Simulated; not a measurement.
The reference is Mg2Si (space group Fm-3m, No. 225).

```yaml
crystal:
  lattice:
    - [0.00000, 3.16907, 3.16907]
    - [3.16907, 0.00000, 3.16907]
    - [3.16907, 3.16907, 0.00000]
  atoms:
    - { symbol: Si, position: [0.00000, 0.00000, 0.00000] }
    - { symbol: Mg, position: [0.25000, 0.25000, 0.25000] }
    - { symbol: Mg, position: [0.75000, 0.75000, 0.75000] }
```

The values are results of plane-wave PAW DFT at the r2SCAN level (unnamed code 500 eV), no spin-orbit coupling, not measurements.

Before the change:

The smallest direct gap is 2.48 eV.

It is then changed as follows: cell and atoms relaxed at a pressure of 7 GPa.

### Question
What happens to the smallest direct gap?

### Answer
The smallest direct gap rises by 0.01 eV, from 2.48 eV to 2.49 eV.

### Question
How does this affect the mean gap deformation potential ΔEg/Δln V?

### Answer
The mean gap deformation potential ΔEg/Δln V comes out as +1.2 eV.

Load acts through the strain it causes; cell and atoms are relaxed under it. Stability against distortions was not tested. No other phases were tried under pressure.
